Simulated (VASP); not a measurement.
HgS: transverse stress against strain

HgS (zinc blende, F-43m, 25.515 Å³/atom and stress up to 0.01 GPa in the relaxed cell, cube axes along x, y and z) under a strain ε along a cube axis (axis z), the other axes held. PBEsol in VASP (plane waves, PAW), 480 eV, 10×10×10 Γ-centred mesh, Methfessel-Paxton smearing 0.10 eV; ions are relaxed, or left where forces stay under 0.02 eV/Å, within the symmetry of each cell. Stress is positive for a compressed cell.

Here s stands for strain and y for stress xx.

```
strain (%)  stress xx (GPa)
----------  ---------------
-3.00                     ?
-1.50                  0.86
-1.00                  0.56
-0.50                  0.27
0.00                  -0.01
0.50                  -0.28
1.00                  -0.54
1.50                  -0.80
```

Taking a straight line for y over the 7 complete rows: Means: s 0, y 0.009. About the means, the sum of products is -3.8650 and the sum of squares of s is 7.0000; the slope is their ratio. Least squares gives y = 0.009 - 0.5521·s. Residuals (row less fit): 0.023, -0.001, -0.015, -0.019, -0.013, 0.003, 0.019; standard error 0.018 (degrees of freedom: 5). The slope gives the elastic constant C12 = 55.2 ± 0.7 GPa (± standard error of the fit, which holds the terms cut off).

Q: Estimate the missing y (s = -3.00); what did the run itself give?

A: y = 0.009 - 0.5521 × (-3.0) = 1.665 GPa. The calculation gives 1.81 GPa, 0.145 GPa above the prediction (5.6 % of the range of y in the table). The row lies outside the fitted rows, so this is an extrapolation. From the scatter of the fitted rows alone, a prediction at this place has a standard error of 0.028 GPa, so the miss is 5.2 times that.

A polynomial of degree 2 through the 12 other runs of the series gives 1.81 there, so most of the miss is curvature that the fit leaves out. This level leaves no gap over 0.05 eV at strain -1.50, -1.00, -0.50, 0.00, 0.50, 1.00, 1.50 %. Spin-orbit coupling is left out, which can shift these values for the heavy elements here. HgS is here metacinnabar; cinnabar is the stable form. Rows are the converged runs of the series near zero and its far end, less any whose ions stayed unrelaxed beside relaxed ones; series whose fitted rows scatter by over a few per cent of the range, as at a crossing or softening among them, aren't shown in this form. Most that stay on the fit to the last digits aren't either.
